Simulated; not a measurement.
A geometry from early in the relaxation of the (111) surface of bcc W in its 1x1 cell, outermost plane spacing 0.92 Å in the ideal cut.

```xyz
12
Lattice="4.5033 0.0000 0.0000 -2.2516 3.8999 0.0000 0.0000 0.0000 26.5000" Properties=species:S:1:pos:R:3 pbc="T T T"
W      0.0000     2.6000     8.3892
W      2.2516     1.3000     9.1235
W      0.0000     0.0000     9.9468
W      0.0000     2.6000    10.8966
W      2.2516     1.3000    11.8335
W      0.0000     0.0000    12.7857
W      0.0000     2.6000    13.7143
W      2.2516     1.3000    14.6666
W      0.0000     0.0000    15.6034
W      0.0000     2.6000    16.5532
W      2.2516     1.3000    17.3764
W      0.0000     0.0000    18.1108
```

Set-up: 12 atoms, 10.1 Å thick at the start (thin: gaps and levels are the slab's own); mesh 10x10x1; 0.1 eV smearing; dipole correction on; one frame; symmetry of the start imposed; no spin, no spin-orbit, no U.

Problem. Which of the free atoms feel forces over three tenths of the largest in PBE run with an electronic-structure code, and what are they?

Solution. 

```json
[
 {"atom": "W2", "Fx (eV/Å)": "0.00", "Fy": "0.00", "Fz": "0.77"},
 {"atom": "W11", "Fx (eV/Å)": "0.00", "Fy": "0.00", "Fz": "-0.77"},
 {"atom": "W3", "Fx (eV/Å)": "0.00", "Fy": "0.00", "Fz": "-0.71"},
 {"atom": "W10", "Fx (eV/Å)": "0.00", "Fy": "0.00", "Fz": "0.71"},
 {"atom": "W4", "Fx (eV/Å)": "0.00", "Fy": "0.00", "Fz": "0.61"},
 {"atom": "W9", "Fx (eV/Å)": "0.00", "Fy": "0.00", "Fz": "-0.61"},
 {"atom": "W5", "Fx (eV/Å)": "0.00", "Fy": "0.00", "Fz": "-0.31"},
 {"atom": "W8", "Fx (eV/Å)": "0.00", "Fy": "0.00", "Fz": "0.31"}
]
```
